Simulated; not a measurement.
```
CELL_PARAMETERS angstrom
     -0.00053    -5.28387    -3.27398
     -0.00053     5.28387    -3.27398
      6.10231     0.00000    -3.27300
ATOMIC_POSITIONS crystal
  Ti 0.62459 0.12400 0.25141
  Ti 0.50000 0.50000 0.00000
  Zr 0.00000 0.00000 0.00000
  Ti 0.87600 0.37541 0.74859
  Ti 0.75018 0.75018 0.49965
  Ti 0.24982 0.24982 0.50035
  Ti 0.12400 0.62459 0.25141
  Ti 0.37541 0.87600 0.74859
  B  0.21299 0.04467 0.25256
  B  0.08679 0.42252 0.00000
  B  0.57748 0.91321 0.00000
  B  0.46553 0.29720 0.74744
  B  0.33303 0.66697 0.50000
  B  0.83304 0.16696 0.50000
  B  0.70280 0.53447 0.25256
  B  0.95533 0.78701 0.74744
  B  0.16696 0.83304 0.50000
  B  0.04467 0.21299 0.25256
  B  0.53447 0.70280 0.25256
  B  0.42252 0.08679 0.00000
  B  0.29720 0.46553 0.74744
  B  0.78701 0.95533 0.74744
  B  0.66697 0.33303 0.50000
  B  0.91321 0.57748 0.00000
```

The mixing enthalpy is taken against the end members in the AlB2 type (the stable form of both TiB2 and ZrB2), relaxed in the same cell and mesh.

Method: PBE (plane waves to 420 eV, PAW). Scalar-relativistic, without spin–orbit coupling; the runs are not spin-polarised. Its k-point mesh 6×6×5, Fermi–Dirac width 0.05 eV.

Q: Give the composition and order of this alloy cell, and its volume, bond lengths and mixing enthalpy.

A: A 24-atom cell of (Ti,Zr)B2 started in the AlB2 type structure, site fractions Ti 0.875, Zr 0.125, short-range order -0.14 in the first shell of the mixed sites (0 is random, a negative value favours unlike neighbours), space group Fmmm at the end, an ordered arrangement that its symmetry holds.
- volume per atom: 8.80 Å³
- B–Ti bonds: 2.400 Å on average, from 2.376 to 2.426 (84)
- B–Zr bonds: 2.439 Å on average, from 2.435 to 2.441 (12)
- mixing enthalpy per site of the mixed sublattice: 58 meV
- departure of the mean lattice parameter from Vegard's line: under 0.15 %
